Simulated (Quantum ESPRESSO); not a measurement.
**Convergence series on SrNiGe (Pnma, 12 atoms in the cell)**

```xyz
12
Lattice="5.7454 0.0000 0.0000 0.0000 4.1865 0.0000 0.0000 0.0000 11.4001" Properties=species:S:1:pos:R:3 pbc="T T T"
Sr     0.6874     1.0466     7.3374
Sr     5.0580     3.1399     4.0628
Sr     2.1853     3.1399     1.6373
Sr     3.5601     1.0466     9.7628
Ni     0.5745     1.0466    10.9031
Ni     5.1709     3.1399     0.4970
Ni     2.2982     3.1399     5.2030
Ni     3.4472     1.0466     6.1971
Ge     2.0967     1.0466     4.2366
Ge     3.6487     3.1399     7.1635
Ge     0.7760     3.1399     9.9367
Ge     4.9694     1.0466     1.4634
```

Computed with LDA (PZ), PSlibrary ultrasoft (LDA) pseudopotentials (plane waves; Quantum ESPRESSO).

The starting cell comes from a database of computed structures (which also holds hypothetical and non-ambient phases and stackings), without a prior relaxation at this level. Spin polarisation is off. In the base run, with a pressure of about -5 GPa the cell is away from its equilibrium volume at this level.

Held fixed: occupations = smearing; smearing = fd; degauss = 0.0073499 Ry; K_POINTS = automatic 5 7 3 0 0 0; conv_thr = 1e-10 Ry; mixing_beta = 0.3. Moved along with it: ecutrho.

ΔF is the free energy per atom less that of the last row (65 Ry).

| ecutwfc | ΔF (meV/atom) | pressure (GPa) | largest force (eV/Å) | plane waves | iterations |
|---|---|---|---|---|---|
| 20 Ry | 2501.2 | -84.58 | 0.309 | 2821 | 15 |
| 25 Ry | 405.7 | -23.17 | 0.332 | 3940 | 17 |
| 30 Ry | 59.1 | -7.29 | 0.300 | 5167 | 17 |
| 35 Ry | 26.7 | -4.68 | 0.288 | 6495 | 17 |
| 40 Ry | 22.4 | -4.81 | 0.293 | 7932 | 17 |
| 45 Ry | [?] | -4.95 | 0.295 | 9485 | 18 |
| 50 Ry | [?] | -4.82 | 0.295 | 11080 | 19 |
| 57 Ry | 1.19 | -4.63 | 0.294 | 13488 | 17 |
| 65 Ry | 0.00 | -4.59 | 0.294 | 16405 | 18 |

### Question
Complete the blanks.

### Answer

- 45 Ry, ΔF (meV/atom): 13.4
- 50 Ry, ΔF (meV/atom): 5.6
